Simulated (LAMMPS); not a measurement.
System: a symmetric tilt boundary about [111] in Cu (fcc), boundary plane (41-5) of one grain on (14-5) of the other.

All values are model results, not measurements: classical force field (static), pair style eam/alloy, file Cu_mishin1.eam.alloy (LAMMPS).

| Property | Result |
|---|---|
| boundary energy (lowest found) | 0.857 J/m² |
| excess volume | 0.15 Å |
| Σ | 7 |
| rotation about the axis | 38.21 ° |
| disorientation (full cubic symmetry) | 38.21 ° |
| largest excess energy of an atom | 0.19 eV |
| lattice constant at 0 K | 3.615 Å |
| cost | around 60 core-seconds (rough) |

Potential: file Cu_mishin1.eam.alloy of the LAMMPS distribution; its header cites Mishin, Phys Rev B, 63, 224106 (2001).
